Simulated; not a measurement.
# The (11-20) surface of beta Ge3N4 in its 1x1 cell (cut with top plane N, bottom plane N), relaxed from an ideal cut (the real face may reconstruct), outermost plane spacing 0.86 Å in the ideal cut, with 1.33 N a cell over the bulk's ratio, from a spin-polarised start (in the relaxation 2 Ge–N bonds formed, closing Ge2N2 rings with short Ge–Ge contacts)

Computed with PBE (plane waves to 420 eV, PAW).

Model: 48-atom slab, Ge20N28, 14.4 Å thick at the start, 8x2x1 mesh, Fermi-Dirac 0.025 eV, dipole correction, all atoms relaxed; start symmetry kept, larger cells not searched; spin-polarised from one start with parallel moments (other orders not tried), ending with about 4.0 μB a cell; orders that need a larger cell were not tried, no spin-orbit, no U.

| Quantity | Result |
|---|---|
| ionisation potential (bulk valence edge below the top vacuum level) | 7.55 eV |
| gap of the slab on its k-mesh | 0.27 eV |
| highest filled level below the top vacuum level | 7.08 eV |
| energy released by relaxation | 2.81 eV |
| magnetic moment of the cell | 4.00 μB |
| cost | roughly 2.1 core-hours |
